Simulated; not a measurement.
Point defects in AgI

The parent structure is a 16-atom supercell of AgI in the zinc blende structure (space group F-43m, No. 216; a = 6.5763 Å) at its relaxed geometry.

One neutral defect a cell, atoms relaxed at fixed cell.

All numbers come from r2SCAN (PAW; 500 eV plane waves; no SOC).

| change | largest displacement of a host atom from its site in the perfect cell | pressure |
|---|---|---|
| perfect supercell | – | 0.0 GPa |
| Ag vacancy, symmetric start | 0.12 Å | -1.0 GPa |
| Sb on a I site, symmetric start | 0.17 Å | -0.6 GPa |
| Rh on a Ag site | 0.30 Å | -0.6 GPa |
| I vacancy, symmetric start | 0.15 Å | -0.9 GPa |
| H interstitial (started 2.85 Å from the nearest host atom) | 0.03 Å | 0.1 GPa |

The magnetic state is the one reached from the starting moments; the real material's order can differ, and small cells can't hold many antiferromagnetic ones. In so small a cell the defect repeats every few ångströms: this is an ordered compound, not a dilute defect. A case with no gap was solved on a k-mesh chosen for an insulator, which is coarse for it. Defects with a symmetric start kept the site's symmetry and may sit on a saddle; the others started slightly shaken. Seeded moments were not kept for I vacancy.
